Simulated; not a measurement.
We look at the formation energy of SnMo2N (P6₃/mmc) from the elements. Reaction: Sn (white tin) + 2 Mo (bcc) + 1/2 N2 (gas) → SnMo2N (P6₃/mmc). The sign is products less reactants. The value is per atom of the solid.

SnMo2N (P6₃/mmc), 8 atoms in the cell; this is a structure built by hand that this text hasn't matched to a measured one; spin state with PBE: run without spin, k-point mesh 18×18×4 on the run's own vectors.
```
CELL_PARAMETERS angstrom
      3.26160     0.00000     0.00000
     -1.63080     2.82463     0.00000
      0.00000     0.00000    13.03216
ATOMIC_POSITIONS crystal
  Sn 0.33333 0.66667 0.75000
  Sn 0.66667 0.33333 0.25000
  Mo 0.33333 0.66667 0.07586
  Mo 0.66667 0.33333 0.57586
  Mo 0.66667 0.33333 0.92414
  Mo 0.33333 0.66667 0.42414
  N  0.00000 0.00000 0.00000
  N  0.00000 0.00000 0.50000
```

Sn (white tin, I4₁/amd), 2 atoms in the cell, k-point mesh 22×22×22 on the run's own vectors. Conventional cell: a = b = 5.946 Å, c = 3.217 Å, α = β = γ = 90.00°.

Mo (bcc, Im-3m), 1 atom in the cell; spin state with PBE: run without spin, k-point mesh 26×26×26 on the run's own vectors. Conventional cell: a = 3.161 Å, b = 3.161 Å, c = 3.161 Å, α = 90.00°, β = 90.00°, γ = 90.00°.

An isolated N2 molecule (singlet) in a box of 11 × 11 × 13 Å.

Computed with an electronic-structure code (plane waves, PAW), the program's default PAW set, cutoff 500 eV. The structures are at rest with PBE; other levels are single points on them. Neutral cells; Fermi-Dirac smearing of at most 0.10 eV in the solids, energies taken to zero width. The lattices are those relaxed with PBE, so at other levels the solids can be strained. A dispersion term (D3(BJ), or D4 for r2SCAN) was computed beside these levels and is taken off wherever the name lacks it. No zero-point or thermal terms. No structure search was made; lower ones may exist. Spin-orbit coupling is left out. The d electrons get no Hubbard U.

### Question
What is the computed value (r2SCAN)?

### Answer
-0.05 eV/atom, for Sn (white tin) + 2 Mo (bcc) + 1/2 N2 (gas) → SnMo2N (P6₃/mmc).

The program is a first-principles code.
